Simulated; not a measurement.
A self-consistent single point of YMg6Al (Amm2, 8 atoms in the cell) with the unnamed code.

Level of theory: LDA (PW92), PAW files made with PBE (plane waves; the unnamed code).

```
CELL_PARAMETERS angstrom
      5.01794     0.00000     0.00000
      0.00000     3.29184     5.66129
      0.00000    -3.29184     5.66129
ATOMIC_POSITIONS crystal
  Y  0.00000 0.67401 0.67401
  Mg 0.50000 0.32292 0.83828
  Mg 0.50000 0.83828 0.32292
  Mg 0.50000 0.33255 0.33255
  Mg 0.00000 0.16159 0.67523
  Mg 0.00000 0.67523 0.16159
  Mg 0.00000 0.16450 0.16450
  Al 0.50000 0.83091 0.83091
```

Reference input (self-consistent single point, DFT, PBEsol, plane waves, PAW files made with PBE): kpoints.mp_grid.grid = 4 3 3; hamiltonian.xc = pbesol; hamiltonian.pseudopotentials = {kind: paw} (the program's default PAW files); scf.occupations.method = gaussian; scf.occupations.width = 0.1 eV. This run's input differs from it in these lines:

Unnamed-code input:
```diff
@@ -18,3 +18,3 @@
 hamiltonian:
-  xc: pbesol
+  xc: lda
   pseudopotentials: { paw: { folder: ./paw }, kind: paw }
```

Output, abridged:

```
SCF iter   1: F=—  HF=-15669.156735 eV  |F-HF|=—  |Δ(HF+E_count)|=         —  Δρ=2.49e-2  dr2=5.42e0  ethr=3.10e-3  ⟨swp⟩=8.2  Hψ=2087  notcnv=0
all-band conjugate gradients solve this SCF's bands
preconditioner: auto → Kerker (q_TF=auto, 2.338 Å⁻¹)
SCF iter   2: F=—  HF=-15668.426871 eV  |F-HF|=—  |Δ(HF+E_count)|=   7.30e-1  Δρ=1.30e-2  dr2=1.19e0  ethr=3.10e-3  ⟨swp⟩=2.5  Hψ=725  notcnv=0  defer=18
   [... lines left out ...]
SCF iter   5: F=—  HF=-15668.135804 eV  |F-HF|=—  |Δ(HF+E_count)|=   3.87e-4  Δρ=1.81e-4  dr2=8.84e-5  ethr=2.79e-6  ⟨swp⟩=2.2  Hψ=739  notcnv=0  defer=17
SCF iter   6: F=—  HF=-15668.135760 eV  |F-HF|=—  |Δ(HF+E_count)|=   4.43e-5  Δρ=4.94e-5  dr2=4.59e-6  ethr=1.20e-7  ⟨swp⟩=2.0  Hψ=945  notcnv=0  defer=17
SCF iter   7: F=—  HF=-15668.135757 eV  |F-HF|=—  |Δ(HF+E_count)|=   2.23e-6  Δρ=1.23e-5  dr2=4.47e-7  ethr=6.21e-9  ⟨swp⟩=2.0  Hψ=933  notcnv=0  defer=17
SCF iter   8: F=-15668.135757 eV  HF=-15668.135757 eV  |F-HF|=9.96e-9  |Δ(HF+E_count)|=   1.03e-7  Δρ=2.57e-6  dr2=2.04e-8  ethr=1.35e-10  ⟨swp⟩=11.0  Hψ=2227  notcnv=0
SCF 1 converged in 8 iterations: F = -15668.135757 eV  dr2 = 2.04e-8
Free energy (F): -15668.135757 eV
Internal energy: -15668.110372 eV  (E = F + TS)
E sigma→0 (E₀):  -15668.123065 eV
Entropy (-TS):   -0.025385 eV (-3.173 meV/atom)
Fermi energy:    6.144613 eV
--- Forces (eV/Å), atoms counted from 1 ---
  atom   1  Y     -0.00000000     0.00000000     0.01731670
  atom   2  Mg    -0.00000000    -0.00264198    -0.03664404
  atom   3  Mg    -0.00000000     0.00264198    -0.03664404
  atom   4  Mg     0.00000000     0.00000000    -0.00463578
  atom   5  Mg     0.00000000    -0.02610869    -0.00064408
  atom   6  Mg     0.00000000     0.02610869    -0.00064408
  atom   7  Mg     0.00000000     0.00000000     0.05220823
  atom   8  Al    -0.00000000     0.00000000     0.00968702
--- Stress (GPa, compression-positive) ---
       -2.772045       0.000000       0.000000
        0.000000      -1.974454      -0.000000
        0.000000      -0.000000      -2.280241
  P = ⅓ Tr σ = -2.3422 GPa (-23.422 kbar)
  The stress holds the Pulay correction. Without it, at fixed plane waves, as pw.x and ABINIT print it: P = -2.3496 GPa
```

The run converged in 8 iterations. Against the reference run the pressure goes from -0.86 to -2.34 GPa and the largest force goes from 0.062 to 0.052 eV/Å.

The starting cell comes from a database of computed structures (which also holds hypothetical and non-ambient phases and stackings), without a prior relaxation at this level. The unnamed code's pressure includes its estimate of the finite-basis (Pulay) stress.
